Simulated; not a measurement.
Bader charge (e) of the atoms of the slab's upper half, from the top down, for a constructed model of the (111) surface of fcc Al, a layer of Ir in place of the second plane (bottom of the slab: a bare face, its two planes held).

All values below come from PBE (plane waves to 420 eV, PAW).

Model: 6-atom slab, 11.9 Å thick at the start with caps and adatoms (thin: gaps and levels are the slab's own), 15x15x1 mesh, Fermi-Dirac 0.1 eV, dipole correction, 2 atoms held, the rest relaxed; held to the start's symmetry, so lower structures may exist; no spin, no spin-orbit, no U. In PBE it lies 0.23 eV a 1x1 cell over the lowest computed structure of the same composition (a layer of Ir in place of the third plane).

**Question.** The atoms and their depths (Å) are Al6 0.00, Ir5 2.04, Al4 4.04. Give the Bader charge (e) of each.

**Answer.** Al6 0.97, Ir5 -2.01, Al4 1.11.
